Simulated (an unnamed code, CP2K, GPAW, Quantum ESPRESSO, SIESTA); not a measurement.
**Code comparison for Y3SiS2 (Immm, 6 atoms in the cell)**

Self-consistent single point, at a second geometry (lattice scaled by 0.98). First geometry:

```
CELL_PARAMETERS angstrom
     -2.03999     2.86922     6.11682
      2.03999    -2.86922     6.11682
      2.03999     2.86922    -6.11682
ATOMIC_POSITIONS crystal
  Y  0.83579 0.33579 0.50000
  Y  0.16421 0.66421 0.50000
  Y  0.50000 0.00000 0.50000
  Si 0.00000 0.00000 0.00000
  S  0.66743 0.66743 0.00000
  S  0.33257 0.33257 0.00000
```

Shared settings, as the unnamed code writes them: kpoints.mp_grid.grid = 5 5 5; scf.occupations.method = gaussian; scf.occupations.width = 0.1 eV. Potentials and cutoffs stand in the table.

```csv
code,model,ΔF from the first geometry (meV/atom),pressure (GPa),largest force (eV/Å),cutoff
unnamed code,"PBEsol, PAW files made with PBE",-43.2,-2.75,0.171,default
GPAW,"PBEsol, GPAW PAW datasets PBEsol (made by gpaw-setup)",-44.4,-2.98,0.171,550 eV
CP2K,"PBEsol, GPW, DZVP-MOLOPT-SR-GTH basis, GTH-PBE potentials (GTH_POTENTIALS)",-41.5,-2.51,0.174,grid 500 Ry
Quantum ESPRESSO,"PBEsol, GBRV 1.5 ultrasoft (PBESOL) pseudopotentials",-43.6,-2.86,0.167,40 Ry
SIESTA,"GGA PBEsol, numerical atomic orbitals DZP, PseudoDojo PBEsol standard norm-conserving potentials (rewritten from UPF to PSML)",-47.7,-3.22,0.076,grid 300 Ry
```

Size of the force on each atom (eV/Å): Sizes of forces hide their directions.

```tsv
code	Y1	Y2	Y3	Si4	S5	S6
unnamed code	0.171	0.171	0.000	0.000	0.014	0.014
GPAW	0.171	0.171	0.000	0.000	0.016	0.016
CP2K	0.174	0.174	0.000	0.000	0.009	0.009
Quantum ESPRESSO	0.167	0.167	0.000	0.000	0.014	0.014
SIESTA	0.076	0.076	0.000	0.000	0.014	0.014
```

The spread over the programs that give each value: ΔF from the first geometry within 6.2 meV/atom; pressure within 0.71 GPa; largest force within 0.098 eV/Å.

CP2K and SIESTA use small atom-centred bases, whose incompleteness enters pressures, forces and empty levels differently from a plane-wave cutoff. The unnamed code's pressure is given at a fixed set of plane waves, as the other plane-wave codes print theirs. In the force vectors, SIESTA (by 0.094) lies more than 0.08 eV/Å from the median of the plane-wave programs.

The starting cell comes from a database of computed structures (which also holds hypothetical and non-ambient phases and stackings), without a prior relaxation at this level. Its lattice was rescaled by a random factor within 2.5 % of one. For this run, on top of that: lattice scaled by 0.98.

Keys are those of the unnamed code.
